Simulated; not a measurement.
**La2O3, carrier doping**

Base system: La$_{2}$O$_{3}$ (space group P-3m1, No. 164).

```
CELL_PARAMETERS angstrom
      3.94042     0.00000     0.00000
     -1.97021     3.41251     0.00000
      0.00000     0.00000     6.18831
ATOMIC_POSITIONS crystal
  La 0.33333 0.66667 0.24738
  La 0.66667 0.33333 0.75262
  O  0.00000 0.00000 0.00000
  O  0.33333 0.66667 0.64529
  O  0.66667 0.33333 0.35471
```

Carriers are added at fixed cell with a uniform background, and the atoms are relaxed at each doping. All runs are without spin polarisation, so magnetism of the holes in the flat O 2p bands was not tested; the Fermi–Dirac width is that of 300 K.

Calculations: PBE (PAW, without spin-orbit coupling), earlier PAW set.

Notes on the quantities. Fermi level from band edge: Fermi level relative to the doped band's edge (positive inside the band; to 0.05 eV).

```json
[
 {"change": "undoped", "Fermi level from band edge": "–", "gap between the host's bands": "3.83 eV", "gap character": "indirect, L → M"},
 {"change": "electrons 2.0×10^21 cm⁻³", "Fermi level from band edge": "+0.10 eV", "gap between the host's bands": "3.84 eV", "gap character": "indirect, H–A (29 % along) → M"},
 {"change": "electrons 3.0×10^21 cm⁻³", "Fermi level from band edge": "+0.15 eV", "gap between the host's bands": "3.83 eV", "gap character": "indirect, H–A (29 % along) → K"},
 {"change": "electrons 5.0×10^21 cm⁻³", "Fermi level from band edge": "[?]", "gap between the host's bands": "[?]", "gap character": "indirect, H–A (21 % along) → K"},
 {"change": "electrons 7.0×10^21 cm⁻³", "Fermi level from band edge": "+0.30 eV", "gap between the host's bands": "3.78 eV", "gap character": "indirect, H–A (21 % along) → K"},
 {"change": "holes 2.0×10^21 cm⁻³", "Fermi level from band edge": "+0.05 eV", "gap between the host's bands": "3.94 eV", "gap character": "indirect, H–A (29 % along) → M"},
 {"change": "holes 3.0×10^21 cm⁻³", "Fermi level from band edge": "+0.05 eV", "gap between the host's bands": "3.99 eV", "gap character": "indirect, H–A (21 % along) → M"},
 {"change": "holes 5.0×10^21 cm⁻³", "Fermi level from band edge": "+0.10 eV", "gap between the host's bands": "4.08 eV", "gap character": "indirect, H–A (21 % along) → M"},
 {"change": "holes 7.0×10^21 cm⁻³", "Fermi level from band edge": "+0.10 eV", "gap between the host's bands": "4.17 eV", "gap character": "indirect, H–A (21 % along) → M"}
]
```

Task: Fill in the withheld entries from the trend.

Result: 
- electrons 5.0×10^21 cm⁻³, Fermi level from band edge: +0.20 eV
- electrons 5.0×10^21 cm⁻³, gap between the host's bands: 3.80 eV

Charged cell with a jellium background: band edges are those of the host's band count, energies are not comparable with the neutral cell, and many-body gap narrowing is missing. No phonon test of stability was made.
